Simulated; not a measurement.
Start of a relaxation of Ga(P,As,Sb) alloy cell Ga8As4P3Sb (zinc blende start), prepared with a machine-learned potential:

```yaml
crystal:
  lattice:
    - [0.00753, 5.70932, 5.70932]
    - [5.70932, 0.00753, 5.70932]
    - [5.70932, 5.70932, 0.00753]
  atoms:
    - { symbol: Ga, position: [0.00158, 0.01707, 0.00158] }
    - { symbol: Ga, position: [0.00716, 0.99036, 0.49036] }
    - { symbol: Ga, position: [0.99260, 0.49260, 0.99260] }
    - { symbol: Ga, position: [0.00158, 0.50158, 0.51707] }
    - { symbol: Ga, position: [0.49036, 0.99036, 0.00716] }
    - { symbol: Ga, position: [0.50129, 0.00129, 0.50129] }
    - { symbol: Ga, position: [0.51707, 0.50158, 0.00158] }
    - { symbol: Ga, position: [0.49036, 0.50716, 0.49036] }
    - { symbol: P, position: [0.12655, 0.12396, 0.12655] }
    - { symbol: As, position: [0.12484, 0.12344, 0.62344] }
    - { symbol: Sb, position: [0.12410, 0.62410, 0.12410] }
    - { symbol: P, position: [0.12655, 0.62655, 0.62396] }
    - { symbol: As, position: [0.62344, 0.12344, 0.12484] }
    - { symbol: As, position: [0.62511, 0.12511, 0.62511] }
    - { symbol: P, position: [0.62396, 0.62655, 0.12655] }
    - { symbol: As, position: [0.62344, 0.62484, 0.62344] }
```

These are PBE (plane waves to 420 eV, PAW) values and carry that method's errors. Scalar-relativistic, without spin–orbit coupling. Its k-point mesh 4×4×4, Fermi–Dirac width 0.01 eV.

Held fixed: nothing of the cell; free forces relaxed under 0.03 eV/Å.

What does it relax into, and how much energy is released?

The energy falls by 0.122 eV, and the end has space group R3m, which the start had and the run cannot lower.

```yaml
crystal:
  lattice:
    - [0.00277, 5.71535, 5.71535]
    - [5.71535, 0.00277, 5.71535]
    - [5.71535, 5.71535, 0.00277]
  atoms:
    - { symbol: Ga, position: [0.99822, 0.01618, 0.99822] }
    - { symbol: Ga, position: [0.00359, 0.99509, 0.49509] }
    - { symbol: Ga, position: [0.99399, 0.49399, 0.99399] }
    - { symbol: Ga, position: [0.99822, 0.49822, 0.51618] }
    - { symbol: Ga, position: [0.49509, 0.99509, 0.00359] }
    - { symbol: Ga, position: [0.50029, 0.00029, 0.50029] }
    - { symbol: Ga, position: [0.51618, 0.49822, 0.99822] }
    - { symbol: Ga, position: [0.49509, 0.50359, 0.49509] }
    - { symbol: P, position: [0.12470, 0.12535, 0.12470] }
    - { symbol: As, position: [0.12463, 0.12499, 0.62499] }
    - { symbol: Sb, position: [0.12505, 0.62505, 0.12505] }
    - { symbol: P, position: [0.12470, 0.62470, 0.62535] }
    - { symbol: As, position: [0.62499, 0.12499, 0.12463] }
    - { symbol: As, position: [0.62491, 0.12491, 0.62491] }
    - { symbol: P, position: [0.62535, 0.62470, 0.12470] }
    - { symbol: As, position: [0.62499, 0.62463, 0.62499] }
```
